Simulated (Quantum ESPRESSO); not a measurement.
Output of a Quantum ESPRESSO run (abridged):

```
     file Zn.pbe-dn-kjpaw_psl.1.0.0.UPF: wavefunction(s)  4S 3D renormalized
     file Cu.pbe-dn-kjpaw_psl.1.0.0.UPF: wavefunction(s)  4S 3D renormalized
     file Sn.pbe-dn-kjpaw_psl.1.0.0.UPF: wavefunction(s)  5S 5P 4D renormalized
     file S.pbe-n-kjpaw_psl.1.0.0.UPF: wavefunction(s)  3S 3P renormalized
     G-vector sticks info
     --------------------
     sticks:   dense  smooth     PW     G-vecs:    dense   smooth      PW
     Sum        3119    2079    625               110647    60221    9887

     bravais-lattice index     =            7
     lattice parameter (alat)  =      10.2955  a.u.
     unit-cell volume          =    1091.4917 (a.u.)^3
     number of atoms/cell      =            8
     number of atomic types    =            4
     number of electrons       =        72.00
     number of Kohn-Sham states=           43
     kinetic-energy cutoff     =      55.0000  Ry
     charge density cutoff     =     330.0000  Ry
     scf convergence threshold =      1.0E-10
     mixing beta               =       0.3000
     number of iterations used =            8  plain     mixing
     Exchange-correlation= SLA  PW   PBX  PBC
                           (   1   4   3   4   0   0   0)

     crystal axes: (cart. coord. in units of alat)
               a(1) = (   0.500000  -0.500000   1.000170 )
               a(2) = (   0.500000   0.500000   1.000170 )
               a(3) = (  -0.500000  -0.500000   1.000170 )

     reciprocal axes: (cart. coord. in units 2 pi/alat)
               b(1) = (  1.000000 -1.000000  0.000000 )
               b(2) = (  0.000000  1.000000  0.499915 )
               b(3) = ( -1.000000  0.000000  0.499915 )

     ./Zn.pbe-dn-kjpaw_psl.1.0.0.UPF
     Pseudo is Projector augmented-wave + core cor, Zval = 12.0
     Shape of augmentation charge: PSQ
     Using radial grid of 1201 points,  6 beta functions with:
     Q(r) pseudized with 0 coefficients

     ./Cu.pbe-dn-kjpaw_psl.1.0.0.UPF
   [... lines left out ...]
         1        Zn     tau(   1) = ( -0.5000000  0.2500000  0.7500000  )
         2        Cu     tau(   2) = (  0.0000000  0.0000000  0.0000000  )
         3        Cu     tau(   3) = ( -0.5000000  0.7500000  0.2500000  )
         4        Sn     tau(   4) = (  0.0000000  0.5000000  0.5000000  )
         5        S      tau(   5) = ( -0.4775800  0.3712400  0.3643200  )
         6        S      tau(   6) = ( -0.9930800  0.1063400  0.6287600  )
         7        S      tau(   7) = ( -0.5224200  0.8867400  0.8936600  )
         8        S      tau(   8) = ( -0.0069200  0.6356800  0.1132600  )

     number of k points=    14  Fermi-Dirac smearing, width (Ry)=  0.0073
                       cart. coord. in units 2pi/alat
        k(    1) = (   0.0000000   0.0000000   0.0000000), wk =   0.0312500
        k(    2) = (  -0.2500000   0.0000000   0.1249788), wk =   0.2500000
        k(    3) = (   0.5000000   0.0000000  -0.2499575), wk =   0.1250000
   [... 11 lines left out ...]

     Dense  grid:   110647 G-vectors     FFT dimensions: (  75,  75,  75)

     Smooth grid:    60221 G-vectors     FFT dimensions: (  60,  60,  60)

     Initial potential from superposition of free atoms

     starting charge      71.9945, renormalised to      72.0000
     Self-consistent Calculation

     iteration #  1     ecut=    55.00 Ry     beta= 0.30
     Davidson diagonalization with overlap

---- Real-time Memory Report at c_bands before calling an iterative solver
           423 MiB given to the printing process from OS
           179 MiB allocation reported by mallinfo(arena+hblkhd)
------------------
     ethr =  1.00E-02,  avg # of iterations =  3.8

     Threshold (ethr) on eigenvalues was too large:
     Diagonalizing with lowered threshold

     Davidson diagonalization with overlap

---- Real-time Memory Report at c_bands before calling an iterative solver
           519 MiB given to the printing process from OS
           205 MiB allocation reported by mallinfo(arena+hblkhd)
------------------
     ethr =  4.31E-04,  avg # of iterations =  3.3

     total energy              =   -1377.37792943 Ry
     estimated scf accuracy    <       0.28431934 Ry

     iteration #  2     ecut=    55.00 Ry     beta= 0.30
     Davidson diagonalization with overlap

   [... lines left out ...]
------------------
     ethr =  8.47E-05,  avg # of iterations =  6.4

     total energy              =   -1377.40565352 Ry
     estimated scf accuracy    <       0.02801109 Ry

   [... 9 blocks of this kind left out ...]

     iteration # 13     ecut=    55.00 Ry     beta= 0.30
     Davidson diagonalization with overlap

---- Real-time Memory Report at c_bands before calling an iterative solver
           561 MiB given to the printing process from OS
           247 MiB allocation reported by mallinfo(arena+hblkhd)
------------------
     ethr =  5.91E-12,  avg # of iterations =  2.0

     total energy              =   -1377.40801989 Ry
     estimated scf accuracy    <          3.7E-10 Ry

     iteration # 14     ecut=    55.00 Ry     beta= 0.30
     Davidson diagonalization with overlap

---- Real-time Memory Report at c_bands before calling an iterative solver
           561 MiB given to the printing process from OS
           247 MiB allocation reported by mallinfo(arena+hblkhd)
------------------
     ethr =  5.19E-13,  avg # of iterations =  2.9
     End of self-consistent calculation

          k = 0.0000 0.0000 0.0000 (  7537 PWs)   bands (ev):

   -14.9153 -14.9112 -14.9112 -14.8417 -14.8366  -7.0845  -5.6232  -5.6077
    -5.6077  -0.6283   0.3143   0.3841   0.3854   0.3854   0.4855   1.7136
     2.3185   2.4831   2.9650   2.9665   2.9665   3.6198   3.6198   4.1063
     4.1063   4.1280   5.2606   5.3428   5.5340   5.7756   5.7957   5.7957
     5.9595   7.3334   7.3334   7.3968   7.5176   9.3494  10.1114  11.0520
    11.0520  12.2005  12.3737

     occupation numbers
     1.0000   1.0000   1.0000   1.0000   1.0000   1.0000   1.0000   1.0000
     1.0000   1.0000   1.0000   1.0000   1.0000   1.0000   1.0000   1.0000
     1.0000   1.0000   1.0000   1.0000   1.0000   1.0000   1.0000   1.0000
     1.0000   1.0000   1.0000   1.0000   1.0000   1.0000   1.0000   1.0000
     1.0000   0.9179   0.9179   0.8556   0.6391   0.0000   0.0000   0.0000
     0.0000   0.0000   0.0000

          k =-0.2500 0.0000 0.1250 (  7504 PWs)   bands (ev):

   -14.9153 -14.9113 -14.9111 -14.8414 -14.8364  -6.8846  -5.7882  -5.6897
    -5.6557  -0.5413   0.3331   0.3533   0.3793   0.4035   0.5126   1.6703
     2.1643   2.4611   2.8399   3.1188   3.2675   3.4827   3.6305   3.9782
     4.0698   4.2781   5.3998   5.4751   5.5613   5.6495   5.7455   5.9575
     6.0802   6.5130   6.8970   7.1824   8.5347  10.1904  10.3314  10.7039
    10.9655  12.0711  12.4997

     occupation numbers
     1.0000   1.0000   1.0000   1.0000   1.0000   1.0000   1.0000   1.0000
     1.0000   1.0000   1.0000   1.0000   1.0000   1.0000   1.0000   1.0000
     1.0000   1.0000   1.0000   1.0000   1.0000   1.0000   1.0000   1.0000
     1.0000   1.0000   1.0000   1.0000   1.0000   1.0000   1.0000   1.0000
     1.0000   1.0000   0.9989   0.9806   0.0001   0.0000   0.0000   0.0000
     0.0000   0.0000   0.0000

   [... 12 blocks of this kind left out ...]

     the Fermi energy is     7.5747 ev

!    total energy              =   -1377.40801989 Ry
     estimated scf accuracy    <          7.8E-11 Ry
     smearing contrib. (-TS)   =      -0.00094180 Ry
     internal energy E=F+TS    =   -1377.40707809 Ry

   [... lines left out ...]
      -> PAW hartree energy PS =    -472.38734007 Ry
      -> PAW xc energy AE      =    -943.77641580 Ry
      -> PAW xc energy PS      =     200.17227370 Ry
      -> total E_H with PAW    =     203.16348590 Ry
      -> total E_XC with PAW   =    -948.79236919 Ry

     convergence has been achieved in  14 iterations

     Forces acting on atoms (cartesian axes, Ry/au):

     atom    1 type  1   force =     0.00000000   -0.00000000    0.00000000
     atom    2 type  2   force =     0.00000000   -0.00000000   -0.00000000
     atom    3 type  2   force =     0.00000000    0.00000000    0.00000000
     atom    4 type  3   force =     0.00000000    0.00000000    0.00000000
     atom    5 type  4   force =     0.00443359   -0.00282627    0.00332813
     atom    6 type  4   force =    -0.00282627   -0.00443359   -0.00332813
     atom    7 type  4   force =    -0.00443359    0.00282627    0.00332813
     atom    8 type  4   force =     0.00282627    0.00443359   -0.00332813

     Total force =     0.012445     Total SCF correction =     0.000008

          total   stress  (Ry/bohr**3)                   (kbar)     P=        4.78
   0.00003322  -0.00000000   0.00000000            4.89       -0.00        0.00
   0.00000000   0.00003322  -0.00000000            0.00        4.89       -0.00
   0.00000000  -0.00000000   0.00003104            0.00       -0.00        4.57

   JOB DONE.
```

Q: What input produced this log?

A: Other spellings and defaults could give the same log, and not every line can be read from it. The input that was run (DFT, PBE, plane waves, PSlibrary PAW (PBE) pseudopotentials):

```fortran
&CONTROL
    calculation = 'scf'
    prefix = 'pwscf'
    outdir = './tmp'
    pseudo_dir = './'
    verbosity = 'high'
    tprnfor = .true.
    tstress = .true.
/
&SYSTEM
    ibrav = 7
    celldm(1) = 10.29553406
    celldm(3) = 2.0003399312
    nat = 8
    ntyp = 4
    ecutwfc = 55
    ecutrho = 330
    occupations = 'smearing'
    smearing = 'fd'
    degauss = 0.0073499
/
&ELECTRONS
    conv_thr = 1.0d-10
    mixing_beta = 0.3
/
ATOMIC_SPECIES
Zn    65.3800  Zn.pbe-dn-kjpaw_psl.1.0.0.UPF
Cu    63.5460  Cu.pbe-dn-kjpaw_psl.1.0.0.UPF
Sn   118.7100  Sn.pbe-dn-kjpaw_psl.1.0.0.UPF
S     32.0600  S.pbe-n-kjpaw_psl.1.0.0.UPF
ATOMIC_POSITIONS {angstrom}
Zn   -2.72408100    0.00000000    2.72454400
Cu    0.00000000    0.00000000    0.00000000
Cu    0.00000000    2.72408100    2.72454400
Sn    0.00000000    0.00000000    5.44908800
S    -1.28211596    1.31981725    1.40575572
S    -4.12834475    1.28211596   -1.40575572
S    -1.44196504    1.40426375    6.85484372
S     1.40426376    1.44196504    4.04333228
K_POINTS {automatic}
4 4 4  0 0 0
```

The starting cell comes from a database of computed structures (which also holds hypothetical and non-ambient phases and stackings), without a prior relaxation at this level. Its lattice was rescaled by a random factor within 2.5 % of one. Spin polarisation is off. The run gives no clean gap (levels at the Fermi energy touch, overlap or are partly filled at this smearing), which alone does not show that the compound is a metal.
